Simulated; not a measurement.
Input:

```
SnZn2O4
1.0
    0.00000     4.31845     4.31845
    4.31845     0.00000     4.31845
    4.31845     4.31845     0.00000
Zn Sn O
4 2 8
Direct
  0.12500   0.62500   0.62500
  0.62500   0.62500   0.12500
  0.62500   0.12500   0.62500
  0.62500   0.62500   0.62500
  0.00000   0.00000   0.00000
  0.25000   0.25000   0.25000
  0.39750   0.86750   0.86750
  0.38250   0.38250   0.85250
  0.86750   0.39750   0.86750
  0.38250   0.38250   0.38250
  0.86750   0.86750   0.86750
  0.38250   0.85250   0.38250
  0.86750   0.86750   0.39750
  0.85250   0.38250   0.38250
```

Calculation: PBEsol with spin-orbit coupling, rigid bands (plane waves, PAW). Condition of this run: spin-orbit coupling switched on. How the cell was made: cell and atoms relaxed with PBEsol.

Q: What conductivity effective mass do dilute electrons have at 300 K?

A: 0.187 mₑ.

Q: Predict the hole conductivity mass (n e² τ/σ) at 300 K, by direction if it differs.

A: 3.5 mₑ.

Q: And the band gap?

A: 0.45 eV at this level; semilocal functionals usually fall short of the measured gap.

Rigid bands, one relaxation time for all states, no polarons.

Hypothetical ordered cell: Zn2SnO4 as a normal spinel (Fd-3m), with all Sn on tetrahedral and all Zn on octahedral sites. Real Zn2SnO4 is an inverse spinel, with Zn on the tetrahedral sites and Zn and Sn sharing the octahedral ones, so its gap and masses can differ from these.
